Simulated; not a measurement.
Do the adsorption energies of O and S scale? For each surface (with the area an adsorbate) the lowest of the starts that converged, where the adsorbate stayed whole; O against ½ O2(g), S against ⅛ S8(g). The surfaces are a random draw of metallic hosts. Thin slabs; no dispersion, zero-point or thermal terms. A negative adsorption energy means that the adsorbate is more stable on the surface than in its reference.

Host crystals: rock-salt TiN, a metal or without a clear band gap; hexagonal WC, a metal or without a clear band gap (PBE). The WC (0001) surface is the W-terminated one.

Computed with PBE (plane waves to 420 eV, PAW).

```csv
surface,E_ads(O) (eV),E_ads(S) (eV)
"fcc Ir (111), 26 Å²",-1.65,-2.11
"bcc W (110), 29 Å²",-4.16,?
"hexagonal WC (0001), 30 Å²",-4.55,-3.51
"bcc Mo (110), 28 Å²",-4.18,-3.19
"rock-salt TiN (100), 36 Å²",-2.88,-0.70
"fcc Al (111), 28 Å²",-4.27,-1.96
"fcc Pt (111), 27 Å²",-1.11,-1.90
```

Question: Fit a straight line y = a·x + b by least squares to the 6 complete rows (x: E_ads(O) (eV); y: E_ads(S) (eV)).

Answer: the means are x̄ = -3.1067 and ȳ = -2.2283; Σ(x − x̄)² = 10.749 and Σ(x − x̄)(y − ȳ) = 3.7443, so a = 0.348 and b = ȳ − a·x̄ = -1.146. The largest residual is 1.449.

Question: What does the line predict for the withheld row, bcc W (110), 29 Å², and what did the calculation give?

Answer: the line gives -2.60; the calculation gave -3.24, a miss of -0.64, of the size of the fitted rows' scatter and rounding.
